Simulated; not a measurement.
# As under a change: pressure 10 GPa

Start from As in the A7 type structure (space group R-3m, No. 166; a = 3.746 Å, c = 9.754 Å (hexagonal axes); layered).

The change: cell and atoms relaxed at a pressure of 10 GPa.

Calculations: DFT with PBEsol-D3(BJ), PAW potentials and a 420 eV plane-wave cutoff, without spin-orbit coupling, earlier PAW set. Γ-centred 15×15×15 mesh, Fermi–Dirac width 0.05 eV.

```json
[
 {"quantity": "volume per atom", "base": "19.75 Å³", "changed": "17.59 Å³", "shift": "-2.16 Å³"},
 {"quantity": "density", "base": "6.30 g/cm³", "changed": "7.07 g/cm³", "shift": "+0.77 g/cm³"},
 {"quantity": "lattice parameter a", "base": "7.078 bohr", "changed": "6.896 bohr", "shift": "-0.182 bohr"},
 {"quantity": "c/a ratio", "base": "2.604", "changed": "2.508", "shift": "-0.096"},
 {"quantity": "enthalpy H = E + PV relative to the base's energy", "base": "–", "changed": "+1.16 eV/atom", "shift": "–"},
 {"quantity": "band gap", "base": "zero", "changed": "zero", "shift": "–"}
]
```

Final structure:

```xyz
2
Lattice="1.8247 1.0535 3.0505 -1.8247 1.0535 3.0505 0.0000 -2.1069 3.0505" Properties=species:S:1:pos:R:3 pbc="T T T"
As     0.0000     0.0000     2.1811
As     0.0000     0.0000     6.9705
```

Cost of the whole job for the changed cell (relaxation, final SCF and bands): about 90 core-seconds (a rough figure).

Load acts through the strain it causes; cell and atoms are relaxed under it. No phonon test of stability was made. No other phases were tried under pressure.
